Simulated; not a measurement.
Computed with PBE/PAW, spin-orbit coupling left out.

One of the cells below gave these results:

| Quantity | Result |
|---|---|
| Pressure | 0.2 GPa |
| Band gap | zero |

Cell A:

```
CELL_PARAMETERS angstrom
      0.00000     2.27687     2.27687
      2.27687     0.00000     2.27687
      2.27687     2.27687     0.00000
ATOMIC_POSITIONS crystal
  C  0.00000 0.00000 0.00000
  Ta 0.50000 0.50000 0.50000
```

Cell B:

```
CELL_PARAMETERS angstrom
      0.00000     2.23793     2.14192
      2.23793     0.00000     2.14192
      2.23793     2.23793     0.00000
ATOMIC_POSITIONS crystal
  C  0.00000 0.00000 0.00000
  Ta 0.50000 0.50000 0.50000
```

Cell C:

```
CELL_PARAMETERS angstrom
     -0.04767     2.23793     2.23793
      2.23793    -0.04767     2.23793
      2.19026     2.19026     0.00000
ATOMIC_POSITIONS crystal
  C  0.00000 0.00000 0.00000
  Ta 0.50000 0.50000 0.50000
```

Which cell is it?

Cell C, TaC (space group Immm, No. 71). The others: cell A has pressure -15.0 GPa and band gap zero; cell B has pressure 17.1 GPa and band gap zero.

All three are rocksalt TaC under a set strain, with the cell held fixed: A is stretched evenly, B is compressed along z and C is sheared. Cell C is therefore not a phase of its own, and a shear stress of 7.6 GPa remains in it although its mean pressure is near zero.
